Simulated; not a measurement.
Given:

```yaml
crystal:
  lattice:
    - [0.00000, 2.70773, 2.64232]
    - [2.70773, 0.00000, 2.64232]
    - [2.70773, 2.70773, 0.00000]
  atoms:
    - { symbol: Zn, position: [0.00000, 0.00000, 0.00000] }
    - { symbol: S, position: [0.25000, 0.25000, 0.25000] }
```

Level of theory: PBE with spin-orbit coupling, rigid bands (plane waves, PAW). Condition of this run: biaxial stress in (001) of -1 GPa (compression positive) (the target of the relaxation). Geometry: cell and atoms relaxed with PBEsol, then loaded as said.

Q: Predict the electron conductivity mass (n e² τ/σ) at 300 K, by direction if it differs.

A: 0.187 mₑ.

Q: What conductivity effective mass do dilute holes have at 300 K?

A: 0.81 (x), 0.81 (y), 0.68 (z) mₑ.

Q: And the band gap?

A: 2.12 eV at this level; semilocal functionals usually fall short of the measured gap.

Rigid bands, one relaxation time for all states, no polarons. Geometry: cell and atoms relaxed with PBEsol.
